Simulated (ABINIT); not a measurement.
A self-consistent single point of Cs (Fm-3m, 1 atom in the cell) with ABINIT.

Method of the run: PBE, spin-orbit coupling, norm-conserving pseudopotentials (PseudoDojo nc-fr-04 PBE standard) (plane waves; ABINIT 10.0.3).

```xyz
1
Lattice="0.0000 3.9483 3.9483 3.9483 0.0000 3.9483 3.9483 3.9483 0.0000" Properties=species:S:1:pos:R:3 pbc="T T T"
Cs     0.0000     0.0000     0.0000
```

Reference input (self-consistent single point, DFT, PBE, plane waves, norm-conserving pseudopotentials (PseudoDojo nc-sr-05 PBE standard)): pseudos = [Cs.upf]; ecut = 680 eV; ixc = 11; occopt = 7; tsmear = 0.00999582 Ha; ngkpt = 10 10 10; nshiftk = 1; shiftk = 0 0 0; potentials = PseudoDojo nc-sr-05 PBE standard; nband = 10; kptopt = 1; nstep = 100. This run's input differs from it in these lines:

```diff
@@ -1,2 +1,2 @@
-# Cs, PseudoDojo nc-sr-05 PBE standard
+# Cs, PseudoDojo nc-fr-04 PBE standard
 pp_dirpath "./"
@@ -15,5 +15,7 @@
 ixc 11
+nspinor 2
+nspden 1
 occopt 7
 tsmear 0.00999582
-nband 10
+nband 19
 kptopt 1
```

Its files differ too (potentials: PseudoDojo nc-sr-05 PBE standard → PseudoDojo nc-fr-04 PBE standard).

The program printed (abridged):

```
 pspatm: atomic psp has been read  and splines computed

   2.05318878E+02                                ecore*ucvol(ha*bohr**3)
 ==== Info on pseudopotentials ====
  Norm-conserving pseudopotentials
  Number of pseudopotentials ..    1
  Number of types of atoms   ..    1
  Calculation with spin-orbit coupling
  Max number of channels (spin-orbit included)   7
  - Atom type    1 has spin-orbit characteristics (pspso=  2)
  Nonlocal part applied using Legendre polynomials
  Max number of non-local projectors over l and type   4
  Highest angular momentum +1 .......   4
  Max number of (l,n)   components ..  24
  Max number of (l,m,n) components ..  24

 Pseudo-Core Charge Info:
   Number of radial points for pseudo-core charge .. 2501
   XC core-correction treatment (optnlxccc) ........    1
   Radius for pseudo-core charge for each type .....

  - Atom type    1 has pseudo-core radius ..  5.8300

 Info on the Q-grid used for form factors in spline form:
   Number of q-points for radial functions ffspl ..   3001
   Number of q-points for vlspl ...................   3001
   vloc is computed in Reciprocal Space
   model core charge treated in real-space

  XC functional for type 1 is -101130
  Pseudo valence available: yes

 symatm: atom number 1 is reached starting at atom
   1  1  1  1  1  1  1  1  1  1  1  1  1  1  1  1  1  1  1  1  1  1  1  1
   1  1  1  1  1  1  1  1  1  1  1  1  1  1  1  1  1  1  1  1  1  1  1  1

--- !BUG
src_file: m_inwffil.F90
src_line: 2703
mpi_rank: 0
message: |
    When nspinor2 is 2, nbd2 must be even, while it is nbd2=19
...

  Action: contact ABINIT group (please attach the output of `abinit -b`)

 abinit_abort: decision taken to exit. Check above messages for more info
Abort(13) on node 0 (rank 0 in comm 0): application called MPI_Abort(MPI_COMM_WORLD, 13) - process 0

--- !BUG
src_file: m_inwffil.F90
src_line: 2703
mpi_rank: 0
message: |
    When nspinor2 is 2, nbd2 must be even, while it is nbd2=19
...

  Action: contact ABINIT group (please attach the output of `abinit -b`)
```

The program stopped before any SCF iteration. 

The starting cell comes from a database of computed structures (which also holds hypothetical and non-ambient phases and stackings), without a prior relaxation at this level.
